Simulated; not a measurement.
Cell and atoms of amorphous Si$_{14}$B$_{14}$C$_{14}$N$_{28}$:

```yaml
crystal:
  lattice:
    - [9.48510, 0.00000, 0.00000]
    - [0.00000, 9.48510, 0.00000]
    - [0.00000, 0.00000, 9.48510]
  atoms:
    - { symbol: Si, position: [0.51553, 0.23552, 0.91932] }
    - { symbol: Si, position: [0.96030, 0.98554, 0.47825] }
    - { symbol: Si, position: [0.30728, 0.55293, 0.52306] }
    - { symbol: Si, position: [0.98348, 0.70385, 0.21670] }
    - { symbol: Si, position: [0.50562, 0.67535, 0.97502] }
    - { symbol: Si, position: [0.60006, 0.03505, 0.42064] }
    - { symbol: Si, position: [0.14810, 0.41305, 0.27268] }
    - { symbol: Si, position: [0.65668, 0.96449, 0.90275] }
    - { symbol: Si, position: [0.21429, 0.20675, 0.06863] }
    - { symbol: Si, position: [0.19531, 0.00818, 0.67128] }
    - { symbol: Si, position: [0.93116, 0.50558, 0.45361] }
    - { symbol: Si, position: [0.71298, 0.42177, 0.33437] }
    - { symbol: Si, position: [0.62082, 0.63352, 0.56428] }
    - { symbol: Si, position: [0.94660, 0.85127, 0.78930] }
    - { symbol: B, position: [0.14861, 0.06451, 0.32900] }
    - { symbol: B, position: [0.72325, 0.84747, 0.36021] }
    - { symbol: B, position: [0.27157, 0.72446, 0.68161] }
    - { symbol: B, position: [0.35278, 0.20825, 0.73419] }
    - { symbol: B, position: [0.65089, 0.43493, 0.04454] }
    - { symbol: B, position: [0.27090, 0.48447, 0.99087] }
    - { symbol: B, position: [0.61019, 0.88926, 0.16940] }
    - { symbol: B, position: [0.07783, 0.57522, 0.70893] }
    - { symbol: B, position: [0.86679, 0.55674, 0.70942] }
    - { symbol: B, position: [0.44621, 0.41212, 0.39900] }
    - { symbol: B, position: [0.60798, 0.46989, 0.78822] }
    - { symbol: B, position: [0.63388, 0.15765, 0.13765] }
    - { symbol: B, position: [0.23983, 0.86829, 0.45644] }
    - { symbol: B, position: [0.39913, 0.14744, 0.19574] }
    - { symbol: C, position: [0.33534, 0.98065, 0.51907] }
    - { symbol: C, position: [0.31208, 0.46035, 0.82820] }
    - { symbol: C, position: [0.77997, 0.96661, 0.44527] }
    - { symbol: C, position: [0.24985, 0.55548, 0.71756] }
    - { symbol: C, position: [0.78274, 0.70204, 0.30471] }
    - { symbol: C, position: [0.41033, 0.91427, 0.80084] }
    - { symbol: C, position: [0.09804, 0.06956, 0.97614] }
    - { symbol: C, position: [0.76355, 0.59239, 0.42413] }
    - { symbol: C, position: [0.99666, 0.27482, 0.34276] }
    - { symbol: C, position: [0.54922, 0.17825, 0.28194] }
    - { symbol: C, position: [0.46245, 0.02458, 0.56956] }
    - { symbol: C, position: [0.46177, 0.06141, 0.72994] }
    - { symbol: C, position: [0.43173, 0.36121, 0.78926] }
    - { symbol: C, position: [0.69994, 0.65094, 0.18527] }
    - { symbol: N, position: [0.70071, 0.50779, 0.16817] }
    - { symbol: N, position: [0.57348, 0.88559, 0.31416] }
    - { symbol: N, position: [0.62301, 0.74041, 0.10730] }
    - { symbol: N, position: [0.02745, 0.14538, 0.38268] }
    - { symbol: N, position: [0.64618, 0.01247, 0.08411] }
    - { symbol: N, position: [0.11551, 0.92053, 0.37809] }
    - { symbol: N, position: [0.79233, 0.88103, 0.84730] }
    - { symbol: N, position: [0.21012, 0.17702, 0.72747] }
    - { symbol: N, position: [0.28562, 0.86082, 0.75930] }
    - { symbol: N, position: [0.97058, 0.66734, 0.77440] }
    - { symbol: N, position: [0.60828, 0.52597, 0.92955] }
    - { symbol: N, position: [0.38936, 0.17416, 0.04171] }
    - { symbol: N, position: [0.34794, 0.60601, 0.02011] }
    - { symbol: N, position: [0.05385, 0.96360, 0.93056] }
    - { symbol: N, position: [0.71910, 0.50860, 0.69660] }
    - { symbol: N, position: [0.18552, 0.38789, 0.08894] }
    - { symbol: N, position: [0.04539, 0.55997, 0.31912] }
    - { symbol: N, position: [0.98248, 0.48664, 0.62421] }
    - { symbol: N, position: [0.64883, 0.28101, 0.03834] }
    - { symbol: N, position: [0.02403, 0.94720, 0.64908] }
    - { symbol: N, position: [0.24870, 0.72975, 0.52962] }
    - { symbol: N, position: [0.50332, 0.84772, 0.88252] }
    - { symbol: N, position: [0.87270, 0.33744, 0.37689] }
    - { symbol: N, position: [0.58552, 0.10601, 0.80993] }
    - { symbol: N, position: [0.28859, 0.42192, 0.38791] }
    - { symbol: N, position: [0.48337, 0.52728, 0.49333] }
    - { symbol: N, position: [0.55606, 0.32443, 0.34174] }
    - { symbol: N, position: [0.24957, 0.12866, 0.23582] }
```

Methods: PBE, scalar-relativistic without spin-orbit coupling; r2SCAN, scalar-relativistic without spin-orbit coupling; HSE06, scalar-relativistic without spin-orbit coupling. Neutral PBE cell, relaxed at the zone centre; sampling for its pressure and energy: a 2×2×2 Γ-centred mesh; Fermi-Dirac width 0.02 eV; no spin polarisation. Exact exchange is cut at the faces of this 9 Å cell, which leaves hybrid gaps a finite-size error.

A CHGNet melt-quench gave the starting glass, which DFT then relaxed. N atoms were pushed apart during the dynamics, to hinder bonds among them. The hot cell started wider than the set density and was brought back towards it in steps. It is the lowest in DFT energy of 2 quenches. It is a model cell: composition and starting density were chosen by hand, and all elements were melted together. No dispersion term was used. The quench was far faster than any real one, so the model tends to hold more defects than a real film. One small periodic cell is one sample of the glass; other quenches scatter about these values. The volume was held where the preparation left it.

Problem. Give the pressure and the spacing of the highest filled and lowest empty levels.

Solution. 
| Property | Result |
|---|---|
| Pressure on a 2×2×2 Γ-centred mesh | -1.99 GPa |
| Largest force and stress component on that mesh (the relaxation ran on the zone centre alone) | 0.17 eV/Å and 5.5 GPa |
| Level gap on a 2×2×2 Γ-centred mesh (PBE) | 0.36 eV |
| Level gap at the zone centre (PBE) | 0.41 eV |
| Level gap at the zone centre (r2SCAN) | 0.53 eV |
| Level gap at the zone centre (HSE06) | 1.09 eV |
| Distance between the nearest levels spread over more than a fifth of the atoms or a third of the atoms of their main element (six at least) (PBE, zone centre) | 1.13 eV |

Problem. At PBE and the zone centre, how localised are the states just below and above the Fermi level (participation number: the atoms over which a state spreads)?

Solution. The highest filled state is spread over 4.4 atoms' worth, largest on Si13, with weights by element (charge in smoothed Voronoi cells) Si 0.50, N 0.24, C 0.15. The lowest empty state is spread over 10.4 atoms' worth, largest on C37, with weights by element (charge in smoothed Voronoi cells) C 0.41, N 0.31, Si 0.15.

At PBE the levels at the filled edge of the gap are localised (band-tail or defect states), and the nearest spread-out levels lie 1.1 eV apart at the zone centre.

Cut-offs for bonds: Si-Si 2.60 Å, Si-B 2.28 Å, Si-C 2.19 Å, Si-N 2.16 Å, B-B 1.97 Å, B-C 1.87 Å, B-N 1.76 Å, C-C 1.78 Å, C-N 1.68 Å, N-N 1.70 Å. Two cations that share two anions don't count as bonded, nor two that share one unless they lie closer than Si-Si 2.38 Å, Si-B 2.09 Å, Si-C 2.00 Å, B-B 1.80 Å, B-C 1.71 Å, C-C 1.63 Å.

A PBE run started with 1 μB on atoms that lack a bond or may hold spare charge lost its moments; other starts weren't tried.
